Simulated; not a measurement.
Start from SrCl$_{2}$ in the fluorite structure (space group Fm-3m, No. 225).

```
CELL_PARAMETERS angstrom
      0.00000     3.52050     3.52050
      3.52050     0.00000     3.52050
      3.52050     3.52050     0.00000
ATOMIC_POSITIONS crystal
  Sr 0.00000 0.00000 0.00000
  Cl 0.25000 0.25000 0.25000
  Cl 0.75000 0.75000 0.75000
```

Cartesian axes are those of the cell as printed.

All numbers come from PBE, PAW, 420 eV (without spin-orbit coupling).

Base values:

```
Quantity                      Value
-------------------  --------------
Band gap                    5.24 eV
Smallest direct gap         5.52 eV
Electron mass        0.38 mₑ (at Γ)
```

One thing is altered: uniaxial strain ε_zz = +1.00 %, all other strain components held at zero; the atoms relax in the strained cell.

Q: Estimate the effect on the stress.

A: The stress (xx, yy, zz, yz, xz, xy; compression positive) is (-0.16, -0.16, -0.65, 0.00, 0.00, 0.00) GPa.

Q: How does this affect the band gap?

A: The band gap decreases by 0.06 eV (5.24 eV → 5.18 eV).

Q: Estimate the effect on the smallest direct gap.

A: The smallest direct gap falls by 0.03 eV, from 5.52 eV to 5.49 eV.

Q: Estimate the effect on the electron mass.

A: The electron mass changes from 0.38 mₑ (at Γ) to 0.37 mₑ along z, 0.39 mₑ across (at Γ).

Masses are band curvatures over ±0.01 Å⁻¹ around the edge. Stability against distortions was not tested.
